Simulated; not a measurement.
Start from KZnF₃ in the cubic perovskite structure (space group Pm-3m, No. 221; a = 4.127 Å). Axes: x, y, z lie along the cube axes.

All numbers come from PBE, no SOC.

It is then changed as follows: uniaxial strain ε_zz = +1.80 %, all other strain components held at zero, atoms relaxed at fixed cell.

### Question
Predict the stress tensor and what it implies for the stiffness.

### Answer
Stress of the strained cell less that of the base (GPa, compression positive):
```
  -0.81    0.00    0.00
   0.00   -0.81    0.00
   0.00    0.00   -1.88
```

Then −Δσ_ii/ε with ε = 0.0180 gives secant stiffness values (nonlinear terms included at this strain): C33 ≈ 105 GPa, C13 ≈ 45 GPa and C23 ≈ 45 GPa.

Whether these cells are dynamically stable was not tested. Many cubic perovskites are stable only at high temperature; tilts and polar distortions were not tested.
